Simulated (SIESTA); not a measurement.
```
Na3BrO
1.0
    4.51046     0.00000     0.00000
    0.00000     4.51046     0.00000
    0.00000     0.00000     4.51046
Na Br O
3 1 1
Cartesian
  0.15000   2.25523   2.25523
  2.25523   0.00000   2.25523
  2.25523   2.25523   0.00000
  0.00000   0.00000   0.00000
  2.25523   2.25523   2.25523
```

Method of the run: LDA PW92, numerical atomic orbitals DZP, PseudoDojo LDA standard norm-conserving potentials (rewritten from UPF to PSML) (SIESTA). The atoms are relaxed with FIRE in a fixed cell, for at most 40 steps, to a force tolerance of 0.001 eV/Å.

The set-up and first iterations of a SIESTA log for Na3BrO (P4mm, 5 atoms in the cell):

```
reinit: Reading from file input.fdf

reinit: System Name: Na3BrO
reinit: System Label: na3bro

coor:   Atomic-coordinates input format  =     Cartesian coordinates
coor:                                          (in units of alat)

siesta: Atomic coordinates (Bohr) and species
siesta:      0.28346   4.26177   4.26177  1        1
siesta:      4.26177   0.00000   4.26177  1        2
siesta:      4.26177   4.26177   0.00000  1        3
siesta:      0.00000   0.00000   0.00000  2        4
siesta:      4.26177   4.26177   4.26177  3        5

siesta: System type = bulk

initatomlists: Number of atoms, orbitals, and projectors:      5    53    55

siesta: ******************** Simulation parameters ****************************
redata: Spin configuration                          = none
redata: Time-Reversal Symmetry                      = T
redata: Number of Atomic Species                    =        3
   [... lines left out ...]
diag: Use parallel 2D distribution                  =   F
diag: Parallel block-size                           = 54
diag: Parallel distribution                         =     1 x     1
diag: Used triangular part                          = Lower
diag: Absolute tolerance                            =  0.100E-15
diag: Orthogonalization factor                      =  0.100E-05
diag: Memory factor                                 =  1.0000

superc: Internal auxiliary supercell:     5 x     5 x     5  =     125
superc: Number of atoms, orbitals, and projectors:    625   6625   6875

                        Begin FIRE opt. move =      0

superc: Internal auxiliary supercell:     5 x     5 x     5  =     125
superc: Number of atoms, orbitals, and projectors:    625   6625   6875

outcell: Unit cell vectors (Ang):
        4.510464    0.000000    0.000000
        0.000000    4.510464    0.000000
        0.000000    0.000000    4.510464

outcell: Cell vector modules (Ang)   :    4.510464    4.510464    4.510464
outcell: Cell angles (23,13,12) (deg):     90.0000     90.0000     90.0000
outcell: Cell volume (Ang**3)        :     91.7622
new_DM -- step:     1
Initializing Density Matrix...

Attempting to read DM from file... Failed...
DM filled with atomic data:

InitMesh: MESH = 54 x 54 x 54 = 157464
InitMesh: Mesh cutoff (required, used) =   350.000   396.139 Ry

stepf: Fermi-Dirac step function
        iscf     Eharris(eV)        E_KS(eV)     FreeEng(eV)     dDmax    Ef(eV) dHmax(eV)
   scf:    1    -4585.461877    -4598.623789    -4598.623789  0.652918 -6.695464 17.143310
   scf:    2    -4606.891079    -4604.155816    -4604.155816  0.219271 -4.906868  3.097549
   scf:    3    -4604.394321    -4604.396060    -4604.396060  0.087045 -5.232443  0.989432
   scf:    4    -4604.122153    -4604.342241    -4604.342241  0.125771 -5.713836  2.260273
   scf:    5    -4604.478959    -4604.452427    -4604.452427  0.019080 -4.632022  0.068485
```

### Question
Will this run converge, and how will it end?

### Answer
The first SCF cycle converges, but the relaxation doesn't: it stops at its limit of 40 steps with a largest force of 0.005 eV/Å, still above the tolerance of 0.001 eV/Å. The log goes on:

```
   [... 4 lines left out ...]
   scf:   10    -4604.452730    -4604.452679    -4604.452679  0.000934 -4.637808  0.003717
   scf:   11    -4604.452679    -4604.452679    -4604.452679  0.000216 -4.637574  0.001520
   scf:   12    -4604.452679    -4604.452679    -4604.452679  0.000109 -4.637460  0.000825
   scf:   13    -4604.452679    -4604.452679    -4604.452679  0.000058 -4.637442  0.000419
SCF Convergence by DM+H criterion
max |DM_out - DM_in|         :     0.0000584785
max |H_out - H_in|      (eV) :     0.0004186401
SCF cycle converged after 13 iterations

Using DM_out to compute the final energy and forces

siesta: E_KS(eV) =            -4604.4527

siesta: E_KS - E_eggbox =     -4604.4527

siesta: Atomic forces (eV/Ang):
     1   -0.983959    0.000000    0.000000
     2    0.152430    0.000000    0.000000
     3    0.152430    0.000000    0.000000
     4    0.035986   -0.000000   -0.000000
     5    0.646361   -0.000000   -0.000000
   Tot    0.003248    0.000000    0.000000
   Max    0.983959
   Res    0.309163    sqrt( Sum f_i^2 / 3N )
   Max    0.983959    constrained

Stress tensor Voigt[x,y,z,yz,xz,xy] (kbar):       13.55       23.49       23.49        0.00       -0.00       -0.00
(Free)E + p*V (eV/cell)    -4605.6083
Target enthalpy (eV/cell)    -4604.4527
FIRE: No of elements:     15

                        Begin FIRE opt. move =     40
   [... lines left out ...]
outcell: Cell volume (Ang**3)        :     91.7622
        iscf     Eharris(eV)        E_KS(eV)     FreeEng(eV)     dDmax    Ef(eV) dHmax(eV)
siesta: FreeEng =     -4604.523475
siesta: Cell volume =         91.762167 Ang**3
siesta:         -23.82736470        -23.78611958  kBar
   [... lines left out ...]
               3Pdxy   3Pdyz   3Pdz2   3Pdxz   3Pdx2-y2
   5  6.690   1.773   0.003   1.846   1.846   1.846  -0.212  -0.212  -0.212
              0.000   0.000   0.005   0.000   0.005

mulliken: Qtot =       40.000

Mulliken Atomic Populations:
Atom #   charge [q] valence [e]  Species
     1     0.190074    8.809926  Na
     2     0.189933    8.810067  Na
     3     0.189933    8.810067  Na
     4     0.119785    6.880215  Br
     5    -0.689724    6.689724  O
 Total     0.000000
```

The starting cell comes from a database of computed structures (which also holds hypothetical and non-ambient phases and stackings), without a prior relaxation at this level. Its lattice was rescaled by up to half a per cent. For this run, on top of that: one atom moved by 0.15 angstrom. Values carry the incompleteness of an atom-centred basis. Mulliken charges depend strongly on that basis, and the positive one on Br here doesn't mean that Br is a cation.

The run was DFT, LDA PW92, numerical atomic orbitals DZP, PseudoDojo LDA standard norm-conserving potentials (rewritten from UPF to PSML). Main settings of its input:

XC.functional: LDA
XC.authors: PW92
potentials: PseudoDojo LDA standard
PAO.BasisSize: DZP
PAO.EnergyShift: 0.01 Ry
MeshCutoff: 350 Ry
kgrid.MonkhorstPack: 5 5 5
OccupationFunction: FD
ElectronicTemperature: 0.02 eV
MaxSCFIterations: 150
SCF.Mixer.Method: Broyden
SCF.Mixer.Weight: 0.25
